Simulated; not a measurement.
A structure of GaN-ML on TaS2 (TaS2 trigonal-prismatic (1H); facing Ga atop S, held by symmetry; GaN-ML a predicted or substrate-bound sheet, here free; layers strained to one cell) off equilibrium:

```yaml
crystal:
  lattice:
    - [3.31285, 0.00000, 0.00000]
    - [-1.65642, 2.86901, 0.00000]
    - [0.00000, 0.00000, 24.49000]
  atoms:
    - { symbol: S, position: [0.66667, 0.33333, 0.36750] }
    - { symbol: Ta, position: [0.33333, 0.66667, 0.43160] }
    - { symbol: S, position: [0.66667, 0.33333, 0.49571] }
    - { symbol: Ga, position: [0.66667, 0.33333, 0.63250] }
    - { symbol: N, position: [0.33333, 0.66667, 0.63250] }
```

All values below come from PBE+D3(BJ) (plane waves to 420 eV, PAW). Scalar-relativistic, without spin–orbit coupling; the runs are not spin-polarised. Its k-point mesh 15×15×1, Fermi–Dirac width 0.05 eV. A dipole correction is on.

Q: What forces act on the atoms (eV/Å, in the order given)?

A: 
```json
[
 {"atom": "S1", "Fx": "0.000", "Fy": "0.000", "Fz": "0.105"},
 {"atom": "Ta2", "Fx": "0.000", "Fy": "0.000", "Fz": "0.027"},
 {"atom": "S3", "Fx": "0.000", "Fy": "0.000", "Fz": "0.002"},
 {"atom": "Ga4", "Fx": "0.000", "Fy": "0.000", "Fz": "-0.261"},
 {"atom": "N5", "Fx": "0.000", "Fy": "0.000", "Fz": "0.126"}
]
```
